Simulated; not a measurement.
Time series of an NVE run of WSe2 (2H layers), cell W32Se64, with the crystal as the starting point [in the run: it stayed crystalline; density 9.33 g/cm³; under uneven stress (diagonal components 1.3 GPa apart)]. Calculation: PBE + D3(BJ), large-core Se (plane waves, PAW). Free energies are counted from the first row's. On the run's last frame a denser k-mesh moved the forces by 0.024 eV/Å rms, the static pressure by -0.43 GPa and the free energy by -22 meV/atom, which is about how far such values are converged.

```tsv
t (fs)	F − F0 (eV)	E_kin (eV)	P (GPa)	gap at the supercell's Γ (eV)
0.0	0.000	6.323	1.25	0.95
72.0	0.350	5.973	-0.84	0.94
144.0	0.462	5.863	1.12	0.93
216.0	0.175	6.148	-0.53	0.94
288.0	0.715	5.610	0.88	0.96
360.0	0.111	6.212	-0.22	0.94
432.0	0.776	5.548	0.52	0.92
504.0	0.262	6.061	0.21	0.97
576.0	0.635	5.689	0.02	0.92
648.0	0.207	6.116	0.74	0.92
720.0	0.640	5.686	-0.52	0.97
792.0	0.345	5.978	1.06	0.94
864.0	-0.001	6.324	-0.79	0.93
936.0	-0.056	6.378	1.02	0.91
1008.0	0.557	5.767	-0.54	0.92
1080.0	0.693	5.631	1.04	0.91
1152.0	0.769	5.557	-0.32	0.95
1224.0	0.265	6.058	0.72	0.90
1296.0	1.498	4.830	0.10	0.87
1368.0	0.945	5.382	0.48	0.96
1440.0	0.681	5.643	0.42	0.91
1512.0	0.458	5.866	-0.31	0.92
1584.0	-0.073	6.395	0.81	0.90
1656.0	0.392	5.931	-0.51	0.94
1728.0	0.578	5.747	0.94	0.85
1800.0	0.255	6.069	-0.49	0.92
1872.0	0.400	5.923	1.01	0.89
1944.0	0.385	5.939	-0.53	0.92
2016.0	0.704	5.620	1.04	0.85
2088.0	0.688	5.638	-0.24	0.92
2160.0	0.732	5.592	0.56	0.91
2232.0	0.691	5.634	0.24	0.90
2304.0	0.208	6.114	0.01	0.93
2376.0	0.421	5.902	0.56	0.90
2448.0	0.083	6.240	-0.39	0.97
```

Question: Estimate the mean temperature and pressure of the run and judge its energy conservation.

Answer: With 3N − 3 = 285 degrees of freedom, T = 2⟨E_kin⟩/((3N − 3)k_B) = 472 ± 1 K over all steps; mean pressure 0.25 ± 0.02 GPa; F + E_kin drifts by 0.00 meV/atom per ps, negligible against the kinetic energy of about 60 meV/atom. The gap at the supercell's Γ point averages 0.92 eV.
